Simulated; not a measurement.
rock salt SrO, (001) cell, strained to LaN (held in plane at the lattice of LaN): strain +2.21 and +2.21 % in plane, -1.24 % along the normal after relaxing.

```yaml
crystal:
  lattice:
    - [3.75491, 0.00000, 0.00000]
    - [0.00000, 3.75491, 0.00000]
    - [0.00000, 0.00000, 5.13062]
  atoms:
    - { symbol: Sr, position: [0.00000, 0.00000, 0.00000] }
    - { symbol: O, position: [0.50000, 0.50000, 0.00000] }
    - { symbol: Sr, position: [0.50000, 0.50000, 0.50000] }
    - { symbol: O, position: [0.00000, 0.00000, 0.50000] }
```

Values marked by level come from PBE (plane waves to 420 eV, PAW); r2SCAN (plane waves to 500 eV, PAW); HSE06 (plane waves to 420 eV, PAW). Geometries and values that name no level are of the first. Scalar-relativistic, without spin–orbit coupling; PBE gaps are too small against experiment. Its k-point mesh 8×8×6, Fermi–Dirac width 0.01 eV. HSE06 ran on meshes of its own (5×5×4); its edges and gaps are taken over the mesh and over extra points off it, mostly where PBE has its edges.

All levels ran on one geometry.

```csv
level,mesh,gap (eV),valence edge over the mean potential (eV),conduction edge (eV)
PBE,8×8×6,3.19,5.25,8.43
r2SCAN,8×8×6,3.66,4.92,8.58
HSE06,5×5×4,…,…,…
```

Question: What belongs in the gaps?

Answer: 
- HSE06, gap (eV): 4.66
- HSE06, valence edge over the mean potential (eV): 4.17
- HSE06, conduction edge (eV): 8.83
